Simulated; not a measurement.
B_Mg+V_O in rock-salt MgO (the name describes the start): one set of geometries, relaxed with PBE, evaluated (PAW, plane waves to 420 eV, 500 eV under r2SCAN) with PBE, r2SCAN.

Details: 64-site cell; 2×2×2 shifted k-points; start: the Mg site; O 2.13 Å away; charged states image-corrected; finite-size errors of tenths of an eV; relaxed from one start, so a lower configuration may exist; flagged in the runs: a doubtful potential alignment, a strain field that reaches the edge of the cell.

```json
[
 {"quantity": "host gap (eV)", "PBE": "4.46", "r2SCAN": "___"},
 {"quantity": "ε(+2/+1) above the VBM (eV)", "PBE": "2.51", "r2SCAN": "not settled"},
 {"quantity": "ε(+1/0) above the VBM (eV)", "PBE": "4.05", "r2SCAN": "not settled"},
 {"quantity": "largest moment on one atom at charge +2 (μB)", "PBE": "0.02", "r2SCAN": "___"},
 {"quantity": "neutral formation energy against alpha boron, hcp Mg, O2 molecule in a box (eV)", "PBE": "11.53", "r2SCAN": "___"},
 {"quantity": "largest moment on one atom at charge 0 (μB)", "PBE": "0.15", "r2SCAN": "___"}
]
```

Given the lower rungs, what does r2SCAN give?


- host gap (eV), r2SCAN: 5.34
- largest moment on one atom at charge +2 (μB), r2SCAN: 0.02
- neutral formation energy against alpha boron, hcp Mg, O2 molecule in a box (eV), r2SCAN: 12.48
- largest moment on one atom at charge 0 (μB), r2SCAN: 0.15

The program is an electronic-structure code.
